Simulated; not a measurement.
Start of a relaxation of (BeTe)9/(ZnSe)3 zinc blende (001) superlattice on Ge:

```xyz
24
Lattice="4.0777 0.0000 0.0000 0.0000 4.0777 0.0000 0.0000 0.0000 33.6892" Properties=species:S:1:pos:R:3 pbc="T T T"
Be     0.0000     0.0000     0.0000
Te     2.0388     0.0000     1.3952
Be     2.0388     2.0388     2.7905
Te     0.0000     2.0388     4.1857
Be     0.0000     0.0000     5.5809
Te     2.0388     0.0000     6.9762
Be     2.0388     2.0388     8.3714
Te     0.0000     2.0388     9.7666
Be     0.0000     0.0000    11.1619
Te     2.0388     0.0000    12.5571
Be     2.0388     2.0388    13.9523
Te     0.0000     2.0388    15.3476
Be     0.0000     0.0000    16.7428
Te     2.0388     0.0000    18.1380
Be     2.0388     2.0388    19.5332
Te     0.0000     2.0388    20.9285
Be     0.0000     0.0000    22.3237
Te     2.0388     0.0000    23.7189
Zn     2.0388     2.0388    25.1311
Se     0.0000     2.0388    26.5603
Zn     0.0000     0.0000    27.9895
Se     2.0388     0.0000    29.4187
Zn     2.0388     2.0388    30.8479
Se     0.0000     2.0388    32.2770
```

These are PBE (plane waves to 420 eV, PAW) values and carry that method's errors. No spin–orbit coupling. Its k-point mesh 6×6×1, Fermi–Dirac width 0.01 eV.

Held fixed: cell quantities a, b, angles; free forces relaxed under 0.02 eV/Å.

Q: What does it relax into, and how much energy is released?

A: The energy falls by 0.299 eV, and the end has space group Pmm2, which the start had and the run cannot lower.

```xyz
24
Lattice="4.0777 0.0000 0.0000 0.0000 4.0777 0.0000 0.0000 0.0000 33.6708" Properties=species:S:1:pos:R:3 pbc="T T T"
Be     0.0000     0.0000    -0.0657
Te     2.0388     0.0000     1.3284
Be     2.0388     2.0388     2.7206
Te     0.0000     2.0388     4.1165
Be     0.0000     0.0000     5.5119
Te     2.0388     0.0000     6.9073
Be     2.0388     2.0388     8.3031
Te     0.0000     2.0388     9.6987
Be     0.0000     0.0000    11.0945
Te     2.0388     0.0000    12.4901
Be     2.0388     2.0388    13.8860
Te     0.0000     2.0388    15.2816
Be     0.0000     0.0000    16.6775
Te     2.0388     0.0000    18.0730
Be     2.0388     2.0388    19.4687
Te     0.0000     2.0388    20.8644
Be     0.0000     0.0000    22.2653
Te     2.0388     0.0000    23.6408
Zn     2.0388     2.0388    25.3038
Se     0.0000     2.0388    26.7306
Zn     0.0000     0.0000    28.1578
Se     2.0388     0.0000    29.5810
Zn     2.0388     2.0388    31.0040
Se     0.0000     2.0388    32.4445
```
